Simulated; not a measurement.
Start from HfN in the rock salt structure (space group Fm-3m, No. 225; a = 4.5018 Å; relaxed with 0.1 eV smearing). Axes: x, y, z lie along the cube axes.

All numbers come from PBEsol, PAW, 420 eV (no SOC).

For the base:

| Item | Result |
|---|---|
| Shortest interatomic distance | 2.251 Å |

Modification: the cell is stretched by 1.50 % along z with no lateral relaxation; the atoms relax in the strained cell.

What happens to the stress?

The stress (xx, yy, zz, yz, xz, xy; compression positive) is (-1.6, -1.6, -8.6, 0.0, 0.0, 0.0) GPa.

Predict the new energy relative to the base.

The energy rises by 4.8 meV/atom.

The shortest interatomic distance remains 2.251 Å, since the Hf–N bonds along x and y keep their length; only those along z are stretched.

Stability against distortions was not tested. The final runs are not spin-polarised. An odd electron count without spin: HfN.
